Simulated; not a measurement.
Model: C(100) 2x1 dimer surface, 2 rows of 3 dimers, 6 layers, bottom layer H-capped and fixed; cell 10.1 x 7.5 Å; about 4 Å thick over the host's atoms, 24 atoms held. All values below come from PBE-D3(BJ) (plane waves to 420 eV, PAW). k mesh 1 x 2 x 1. The slab states were run without spin polarisation. Results hold for this slab, coverage and mesh. Barriers come from a climbing-image nudged elastic band between relaxed ends, or a saddle search from its top (force threshold 0.05 eV/Å), without zero-point or thermal terms. The ends were relaxed from one prepared geometry each.

Consider this step: CH4 dissociates at its C-H bond, C on C and H on C (intradimer).

Top of the path, atoms near the reaction:

```csv
atom,x (Å),y (Å),z (Å)
C(5),4.402,1.886,4.714
C(19),4.402,4.401,4.714
C(42),6.219,0.630,6.290
C(43),7.616,0.632,6.242
C(44),5.744,1.888,5.581
C(45),8.102,1.907,5.586
C(46),6.925,1.903,4.584
C(47),9.432,1.887,4.714
C(56),6.186,3.144,6.307
C(57),7.766,3.144,6.412
C(58),5.743,4.400,5.581
C(59),8.102,4.381,5.586
C(60),6.925,4.385,4.584
C(61),9.432,4.401,4.714
C(62),6.922,3.144,3.767
C(70),6.219,5.658,6.290
C(71),7.616,5.656,6.242
C(a0),5.282,3.155,8.098
H(a1),6.443,3.140,7.597
H(a2),5.414,4.107,8.621
H(a3),5.468,2.261,8.703
H(a4),4.303,3.101,7.612
```

A partial Hessian moves only the atoms 44, 45, 56, 57, 58, 59, a0, a1; the rest stay at rest.

What modes does it give at the top, and is this a first-order saddle within these atoms?

847i, 495, 562, 634, 670, 711, 756, 824, 854, 872, 890, 913, 932, 1001, 1023, 1033, 1041, 1047, 1090, 1099, 1143, 1209, 1223, 1700 cm^-1. One clearly imaginary mode, so it is.

At the start the same atoms give 497, 571, 630, 638, 691, 781, 819, 831, 863, 891, 895, 897, 942, 995, 1043, 1043, 1054, 1101, 1175, 1190, 1192, 1254, 1363, 3051 cm^-1. What is the zero-point correction to the barrier, and the harmonic (Vineyard) prefactor?

Zero-point correction -0.17 eV, half the sum of the real modes at the top less that at the start, which turns the barrier of 1.68 eV into 1.51 eV. Prefactor about 7e+13 per second, the product of the start's frequencies over that of the top's real ones, within this small set of atoms; it goes with the uncorrected barrier, not with the corrected one. The start is a weakly bound CH4, its carbon 3.4 Å from C(56). Holding its other three hydrogens removes its soft translations and rotations, so the prefactor for the freely moving molecule would be much smaller.
